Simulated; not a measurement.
Consider a (001) superlattice of 3 layers of SrO and 9 of BaO (both in the rock salt type), in-plane lattice that of BaO; the cell holds Sr3O12Ba9. The atoms and the period are relaxed with the symmetry held at P4/mmm, so polar distortions, which such a stretch of SrO can favour, aren't tried.

The numbers are results of PBE (plane waves to 420 eV, PAW), not measurements. Spin–orbit coupling is left out; PBE gaps are too small against experiment. Its k-point mesh 6×6×1, Fermi–Dirac width 0.01 eV.

**Question.** Predict its period and gap.

**Answer.** period: 32.59 Å
in-plane lattice vector: 3.941 Å
strain of bulk SrO held on this lattice, in plane and along the normal: +7.28 %, then -3.54 %
PBE gap of the superlattice over the mesh and listed points off it: 2.14 eV
